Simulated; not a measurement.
Functionals compared on the (101) surface of monoclinic HfO2 in its 1x1 cell (cut with top plane Hf + 2 O, bottom plane Hf + 2 O), outermost plane spacing 0.23 Å in the ideal cut (in the relaxation 2 Hf–O bonds broke), in the program (plane waves, PAW). The structure was relaxed with PBE; the other rows are single points on it, each with its references at the same level. Cutoff 420 eV (500 eV for r2SCAN). Ionisation potential less electron affinity is the bulk band gap; PBE's edges come from a band calculation, the others move with the bulk's levels on the slab's mesh. HSE06 used the coarser mesh 3x2x1.

Set-up: 42 atoms, Hf14O28, 10.7 Å thick at the start; mesh 5x3x1; 0.025 eV smearing; dipole correction on; all atoms relaxed; start symmetry kept, larger cells not searched; no spin, no spin-orbit, no U. These notes are the PBE run's.

A dash marks a value that is undefined for that row or was read on another mesh.

```csv
functional,surface energy (J/m²),ionisation potential (eV),electron affinity (eV),rough cost of the single point
PBE,1.47,6.10,2.06,–
LDA,1.92,6.47,2.61,around 4 core-minutes (rough)
PBEsol,1.69,6.15,2.22,very roughly 3 core-minutes
RPBE,1.22,5.95,1.82,around 3 core-minutes (rough)
r2SCAN,1.79,6.38,1.85,around 5 core-minutes (rough)
HSE06,1.67,–,–,–
```

The program is an electronic-structure code.
